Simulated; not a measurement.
Cost and result by functional for the adsorption energy of H on the 1x1 (111) surface of rock-salt TiN (cut with top plane N), one in a 2x2 cell, started at the site 'bridge N (span 1.7 Å)', in the program (plane waves, PAW). Single points on the PBE structure, on one kind of machine; costs are rough ratios of the slab run's core time (references not counted) to the cheapest single point. r2SCAN's cost holds its higher cutoff (500 against 420 eV). Differences are taken against r2SCAN for comparison alone: no measured value is at hand, so the table doesn't rank accuracy.

Host crystal: rock-salt TiN, a metal or without a clear band gap (PBE).

Model: 29-atom slab, 6.9 Å thick at the start under the adsorbate (thin: gaps and levels are the slab's own), 5x5x1 mesh, Fermi-Dirac 0.1 eV, dipole correction, 12 atoms held, the rest relaxed; held to the start's symmetry, so lower structures may exist; no spin, no spin-orbit, no U, no dispersion correction. At the end it is bonded to N. In PBE it is, or lies within 0.03 eV of, the lowest of the starts that converged. These notes are the PBE run's. Adsorption energies are against ½ H2(g). A negative adsorption energy means that the adsorbate is more stable on the surface than in its reference.

| functional | relative cost | adsorption energy (eV) | less r2SCAN (eV) |
|---|---|---|---|
| RPBE | 1 | -0.92 | 0.10 |
| r2SCAN | 2 | -1.02 | 0.00 |
| PBE (the relaxed run's value) | – | -1.06 | -0.04 |

The values span 0.14 eV, while the single points' costs differ by a factor of roughly 2. Differences are of unrounded values.

The program is a first-principles code.
